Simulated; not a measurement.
Troubleshooting the program: a failed run on GeSe (Pnma, 8 atoms in the cell). The aim is a self-consistent single point with DFT, PBE, plane waves, default PAW files.

Cell that was meant: a = 11.0544 Å, b = 3.8432 Å, c = 4.5400 Å, α = 90.00°, β = 90.00°, γ = 90.00°.

Part of the input:

Input:
```yaml
    - [0.000000, 3.843173, 0.000000]
    - [0.000000, 0.000000, 4.540012]
  atoms:
    - { symbol: Ge, position_ang: [0.122096, 0.249998, 0.127701] }
    - { symbol: Ge, position_ang: [0.377895, 0.749999, 0.627702] }
    - { symbol: Ge, position_ang: [0.877896, 0.749999, 0.872300] }
    - { symbol: Ge, position_ang: [0.622097, 0.249998, 0.372299] }
    - { symbol: Se, position_ang: [0.849498, 0.249998, 0.502298] }
    - { symbol: Se, position_ang: [0.650496, 0.749999, 0.002302] }
    - { symbol: Se, position_ang: [0.150495, 0.749999, 0.497699] }
    - { symbol: Se, position_ang: [0.349496, 0.249998, 0.997699] }
basis:
  ecutwfc: 420.0 eV
kpoints:
```

The program printed (abridged):

```
WARN the atoms were moved onto the symmetric positions of the space group found under crystal.symmetry.tolerance 1.0e-5 (fractional …
WARN dft: RAYON_NUM_THREADS=1 ignored (pool sized by the plan → 1); use --threads N
Pseudopotentials: kind: paw
Pseudopotential: Ge, paw, valence charge 14
Pseudopotential: Se, paw, valence charge 16
Error: SCF: the overlap matrix is not positive definite, so this SCF or pass stopped before solving anything: energies and bands computed with it would not be physical. With PAW pseudopotential files every eigenvalue of that matrix must be above 0; at 22 of 22 k-points the lowest is not, and the worst, at k-point 11 (counted from zero), is -1.8e-1 (as computed, with no allowance for rounding). The cause is the files, the structure or the cutoff, not the eigensolver. Where the projector spheres of two atoms overlap (a projector without an augmentation charge has none), move the closest atoms apart or use files with smaller projector spheres; norm-conserving files [...]
```

Question: From the messages shown, name the fault and mend the input.

Answer: The fault is this: fractional positions typed under position_ang; here the program stops on it instead of giving results. To fix it, make label and numbers agree, by changing either. The program stopped before any SCF iteration.

An input that runs soundly differs in these lines (not the only fix; some lines may just follow from the change or write a value another way):
```diff
-    - { symbol: Ge, position_ang: [0.122096, 0.249998, 0.127701] }
-    - { symbol: Ge, position_ang: [0.377895, 0.749999, 0.627702] }
-    - { symbol: Ge, position_ang: [0.877896, 0.749999, 0.872300] }
-    - { symbol: Ge, position_ang: [0.622097, 0.249998, 0.372299] }
-    - { symbol: Se, position_ang: [0.849498, 0.249998, 0.502298] }
-    - { symbol: Se, position_ang: [0.650496, 0.749999, 0.002302] }
-    - { symbol: Se, position_ang: [0.150495, 0.749999, 0.497699] }
-    - { symbol: Se, position_ang: [0.349496, 0.249998, 0.997699] }
+    - { symbol: Ge, position: [0.122100, 0.250000, 0.127700] }
+    - { symbol: Ge, position: [0.377900, 0.750000, 0.627700] }
+    - { symbol: Ge, position: [0.877900, 0.750000, 0.872300] }
+    - { symbol: Ge, position: [0.622100, 0.250000, 0.372300] }
+    - { symbol: Se, position: [0.849500, 0.250000, 0.502300] }
+    - { symbol: Se, position: [0.650500, 0.750000, 0.002300] }
+    - { symbol: Se, position: [0.150500, 0.750000, 0.497700] }
+    - { symbol: Se, position: [0.349500, 0.250000, 0.997700] }
```

With that input, the run converged in 7 iterations: free energy E − TS (on the zero of these files) -39058.0402 eV; top of the valence band (on the code's own zero) 7.90 eV; gap on the k-point mesh 0.90 eV; pressure 1.22 GPa; largest force (vector length) 0.180 eV/Å (DFT, PBE, plane waves, default PAW files).

On the sound input: the starting cell was generated: these elements placed on a structure prototype, without a prior relaxation; it need not be a known phase or ordering of this composition. The program's pressure includes its estimate of the finite-basis (Pulay) stress.
